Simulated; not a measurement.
Relaxation of the outer planes of the (11-22) surface of bulk hexagonal BN (AA') in its 1x1 cell (cut with top plane 2 B + 2 N, bottom plane 2 B + 2 N), outermost plane spacing 1.17 Å in the ideal cut.

Method: PBE with D3(BJ) dispersion (plane waves to 420 eV, PAW).

Model: 40-atom slab, B20N20, 10.5 Å thick at the start, 6x4x1 mesh, Fermi-Dirac 0.025 eV, dipole correction, all atoms relaxed; symmetry of the start imposed; no spin, no spin-orbit, no U.

| plane | atoms | bulk spacing to the next (Å) | relaxed spacing (Å) | change (%) | rumpling (Å) |
|---|---|---|---|---|---|
| 1 | 2 B + 2 N | 1.172 | (withheld) | (withheld) | (withheld) |
| 2 | 2 B + 2 N | 1.172 | 1.205 | 2.8 | 0.07 (B outermost) |

Q: Fill in the missing entries.

A: 
- 1, relaxed spacing (Å): 1.038
- 1, change (%): -11.5
- 1, rumpling (Å): 0.33 (N outermost)
